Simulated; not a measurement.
Consider TlInTe₂ (space group I4/mcm, No. 140; a = 8.403 Å, c = 7.133 Å).

Levels (PAW): PBEsol (420 eV, no spin-orbit coupling); HSE06 (420 eV, no spin-orbit coupling).

Its gap is 0.27 eV with PBEsol and 0.81 eV with HSE06.

Now apply this change: O takes the place of Te on all its sites, then cell and atoms are relaxed.

With PBEsol the gap becomes 0.87 eV.

Question: If the HSE06 correction stayed the same, what would the HSE06 gap be, and what does the HSE06 run give?

Answer: A rigid correction of +0.54 eV gives 1.41 eV. The HSE06 run gives 1.90 eV, so the correction itself changes by +0.49 eV.

Single points use the geometry relaxed with PBEsol. HSE06 gaps are upper bounds (no full band path). With Te and Tl present, leaving out spin-orbit coupling can change the band edges. No phonon test of stability was made. As relaxed here, TlInO2 is a hypothetical phase, not in the database extracts checked. The zero or small gap of TlInTe2 can change with the level of theory.
